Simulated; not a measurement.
Starting geometry of a relaxation of a model of amorphous Ti₂₀O₄₂Sn, as a machine-learned potential (CHGNet) left it. It is a model cell: composition and starting density were chosen by hand, and all elements were melted together.

```
SnTi20O42
1.0
    9.19638     0.00000     0.00000
    0.00000     9.19638     0.00000
    0.00000     0.00000     9.19638
Ti O Sn
20 42 1
Direct
  0.72914   0.55725   0.49351
  0.20325   0.74176   0.85855
  0.59845   0.35045   0.78707
  0.42018   0.61843   0.59729
  0.10865   0.58364   0.12901
  0.47438   0.91199   0.47552
  0.70257   0.98945   0.70137
  0.78366   0.81034   0.01335
  0.30763   0.97005   0.09579
  0.81486   0.97221   0.31403
  0.66994   0.28284   0.32449
  0.07351   0.24470   0.21735
  0.33814   0.25989   0.52041
  0.77769   0.48857   0.08380
  0.95481   0.24664   0.52933
  0.99655   0.39164   0.85846
  0.54762   0.72495   0.20911
  0.09968   0.05710   0.77170
  0.62719   0.08631   0.04853
  0.42301   0.36913   0.12587
  0.31314   0.46895   0.54961
  0.79475   0.42075   0.87709
  0.13157   0.27529   0.40490
  0.22455   0.38396   0.14210
  0.92257   0.66635   0.06567
  0.57042   0.89591   0.03094
  0.99347   0.92401   0.38800
  0.65858   0.31473   0.11210
  0.63893   0.09164   0.26345
  0.69986   0.96333   0.49085
  0.00460   0.38559   0.66060
  0.30618   0.77587   0.50969
  0.88622   0.65674   0.53523
  0.15802   0.06992   0.17166
  0.08748   0.83517   0.70667
  0.47263   0.31915   0.33798
  0.41277   0.86626   0.25297
  0.96843   0.40027   0.10707
  0.73993   0.49426   0.29277
  0.20295   0.15851   0.64862
  0.42304   0.13843   0.07540
  0.23916   0.95822   0.89826
  0.89044   0.19233   0.31675
  0.51650   0.91963   0.67448
  0.60455   0.52726   0.66163
  0.78223   0.85090   0.81522
  0.11636   0.55175   0.89355
  0.38064   0.07413   0.44391
  0.66475   0.14346   0.84527
  0.36623   0.67674   0.78373
  0.76258   0.33699   0.51321
  0.91317   0.09189   0.65218
  0.73858   0.79741   0.24488
  0.10435   0.62384   0.31827
  0.21940   0.74809   0.06611
  0.46835   0.39043   0.92072
  0.56276   0.68676   0.43716
  0.65451   0.64123   0.03131
  0.82800   0.99978   0.08465
  0.05268   0.20311   0.90309
  0.44558   0.55692   0.18158
  0.48737   0.25715   0.64872
  0.08063   0.75879   0.49213
```

These are PBE, scalar-relativistic without spin-orbit coupling (plane waves to 420 eV, PAW) values and carry that method's errors. Sampling: the zone centre alone; Fermi-Dirac width 0.02 eV; no spin polarisation. The cell may change its shape at fixed volume.

Neighbours within Ti-Ti 3.12 Å, Ti-O 2.50 Å, Ti-Sn 3.09 Å, O-O 1.58 Å, O-Sn 2.46 Å, Sn-Sn 3.06 Å count as bonded. Two cations that share two anions don't count as bonded, nor two that share one unless they lie closer than Ti-Ti 3.04 Å, Ti-Sn 3.01 Å, Sn-Sn 2.97 Å.

Problem. What does the relaxation do?

Solution. The energy falls by 6 meV/atom in 21 steps, and the largest force component goes from 0.57 to 0.029 eV/Å. The run converged. Stress components of up to 0.3 GPa stay. Mean coordination at one set of cut-offs (metal atoms count anions alone where O, N, F or Cl are present): Ti 5.50 to 5.50, O 2.74 to 2.74, Sn 5.00 to 5.00.

Problem. How do the atoms move (Å, apart from the cell's own change and a common shift)?

Solution. 
```csv
atom,dx,dy,dz
Ti17,0.02,-0.27,0.18
O26,0.05,0.15,-0.28
O62,0.16,-0.05,-0.14
O39,-0.15,0.14,-0.02
O37,0.17,-0.10,-0.07
O61,-0.14,-0.07,-0.07
O46,0.14,0.06,0.01
Ti20,-0.07,-0.09,-0.10
O24,-0.04,-0.12,-0.02
Ti8,-0.11,0.05,0.01
O58,-0.08,0.04,0.07
O56,-0.06,-0.06,-0.07
O40,0.09,0.03,0.04
O49,0.07,0.07,-0.03
O21,0.05,-0.03,0.08
O44,0.03,-0.09,-0.03
O52,0.08,0.03,-0.05
O55,-0.08,0.03,0.05
O51,0.04,0.05,-0.07
Ti13,0.08,-0.01,-0.05
O48,-0.06,-0.05,-0.04
O30,-0.03,0.08,0.02
Ti18,0.07,0.03,-0.03
O38,-0.04,0.04,0.06
O57,0.00,-0.03,0.07
Ti19,0.05,0.04,-0.04
O50,-0.05,-0.03,0.05
Ti4,-0.01,0.01,0.07
O25,-0.07,0.02,0.03
Ti6,0.03,0.01,-0.06
O42,-0.03,-0.01,0.06
O47,-0.05,0.00,0.04
Ti14,-0.01,0.06,0.00
O34,0.02,-0.01,0.05
O22,-0.03,0.04,0.03
O32,0.02,-0.04,-0.04
O35,0.05,-0.01,-0.02
O53,-0.02,0.04,0.03
O33,0.03,-0.03,0.03
Ti5,-0.04,0.03,0.02
Ti1,0.02,-0.02,0.05
Ti11,0.00,0.01,-0.05
O31,-0.02,0.05,0.02
Ti15,0.05,0.01,-0.01
O23,0.02,0.03,0.03
O54,-0.03,-0.03,0.01
Ti2,-0.03,-0.02,0.03
O28,-0.03,0.03,-0.01
Ti7,-0.04,0.00,0.03
Ti9,0.00,0.00,0.04
Ti12,-0.01,-0.02,0.03
O59,0.00,0.02,0.03
O45,0.02,-0.01,0.03
O29,0.00,0.01,-0.03
Ti16,-0.03,-0.01,0.00
O43,0.00,0.02,0.01
O27,0.00,0.02,0.02
O60,0.00,0.00,-0.02
Ti10,-0.01,-0.02,0.00
O36,0.01,-0.02,-0.01
O41,-0.01,-0.01,0.02
Sn63,0.01,0.00,-0.01
Ti3,0.00,0.00,0.00
```
